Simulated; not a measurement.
Consider CsPbBr₃ in the cubic perovskite structure (space group Pm-3m, No. 221).

```
CELL_PARAMETERS angstrom
      5.87207     0.00000     0.00000
      0.00000     5.87207     0.00000
      0.00000     0.00000     5.87207
ATOMIC_POSITIONS crystal
  Cs 0.00000 0.00000 0.00000
  Pb 0.50000 0.50000 0.50000
  Br 0.50000 0.00000 0.50000
  Br 0.00000 0.50000 0.50000
  Br 0.50000 0.50000 0.00000
```

Cartesian axes are those of the cell as printed.

Computed with PBEsol, without spin-orbit coupling.

It is then changed as follows: every lattice vector is stretched by 3.00 %, atoms relaxed at fixed cell.

**Question.** Predict the stress tensor and what it implies for the stiffness.

**Answer.** Stress of the strained cell less that of the base (GPa, compression positive):
```
  -1.54    0.00    0.00
   0.00   -1.54    0.00
   0.00    0.00   -1.54
```

Then B = −ΔP/(ΔV/V₀) with ΔV/V₀ = 0.0927 gives secant stiffness values (nonlinear terms included at this strain): B ≈ 17 GPa.

As a check, the harmonic strain energy −½ V₀ Δσ:ε is 18 meV/atom; the computed energy rise is 20 meV/atom.

Stability against distortions was not tested. Many cubic perovskites are stable only at high temperature; tilts and polar distortions were not tested. This is not the structure that CsPbBr3 has at room temperature and ambient pressure.
